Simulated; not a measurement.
(Al,Ta)N: Al₇TaN₈

A 16-atom cell of (Al,Ta)N started in the rock salt structure, site fractions Al 0.875, Ta 0.125, short-range order -0.14 in the first shell of the mixed sites (0 is random, a negative value favours unlike neighbours), space group Fm-3m at the end, an ordered model arrangement, reached from slightly displaced atoms without symmetry (P1).

Method: PBE (plane waves to 420 eV, PAW). Spin–orbit coupling is left out; the runs are not spin-polarised. Its k-point mesh 5×5×5, Fermi–Dirac width 0.05 eV.

* **volume per atom**: 8.87 Å³
* **Al–N bonds**: 2.060 Å on average, from 1.990 to 2.073 (42)
* **N–Ta bonds**: 2.149 Å on average, from 2.149 to 2.149 (6)
* **check of the structure type**: still rock salt after relaxation: each metal atom has six N neighbours and each N atom six metal neighbours

```xyz
16
Lattice="0.0000 4.1401 4.1401 4.1401 0.0000 4.1401 4.1401 4.1401 0.0000" Properties=species:S:1:pos:R:3 pbc="T T T"
Al     0.0001     0.0004     0.0006
Al     2.0698     2.0701     0.0003
Al     2.0706     0.0003     2.0705
Al     4.1401     2.0705     2.0705
Al    -0.0002     2.0701     2.0705
Ta     2.0698     4.1400     2.0699
Al     2.0698     2.0706     4.1407
Al     4.1399     4.1404     4.1404
N      2.0701     1.9908     2.0697
N      4.2190     4.1400     2.0697
N      4.1405     2.0698     4.1397
N      6.2103     4.1398     4.0608
N      2.0701     4.1398     4.2189
N      4.1405     6.2098     4.1398
N      4.0608     4.1399     6.2099
N      6.2103     6.2891     6.2098
```
